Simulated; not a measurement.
Consider Al2Au (space group Fm-3m, No. 225; a = 6.0611 Å; relaxed with 0.1 eV smearing). Axes: x, y, z lie along the cube axes.

(Cell as relaxed with PBE.)

Levels (PAW): PBE (420 eV, no SOC); PBEsol (420 eV, no spin-orbit coupling).

Each level relaxes its own structure.

```json
[
 {"base": "volume per atom", "PBE": "18.56 Å³", "PBEsol": "18.03 Å³"},
 {"base": "lattice parameter a", "PBE": "606.1 pm", "PBEsol": "600.3 pm"},
 {"base": "band gap", "PBE": "zero", "PBEsol": "zero"}
]
```

Now apply this change: the cell is compressed by 2.56 % along z with no lateral relaxation; the atoms relax in the strained cell.

```csv
quantity,PBE,PBEsol
"pressure (mean of the normal stresses, compression positive)",2.9 GPa,?
shortest interatomic distance,260.2 pm,?
energy relative to the base (free energy F),+5.6 meV/atom,?
```

### Question
Predict the PBEsol column.

### Answer

- pressure (mean of the normal stresses, compression positive), PBEsol: 3.2 GPa
- shortest interatomic distance, PBEsol: 257.7 pm
- energy relative to the base (free energy F), PBEsol: +6.0 meV/atom

PBE's pressure lies 0.3 GPa below PBEsol's; PBE's shortest interatomic distance lies 2.5 pm above PBEsol's (1.0 %); PBE's energy relative to the base lies 0.4 meV/atom below PBEsol's. Neither level is exact; PBEsol is the comparison here, not a measurement.

Whether these cells are dynamically stable was not tested.
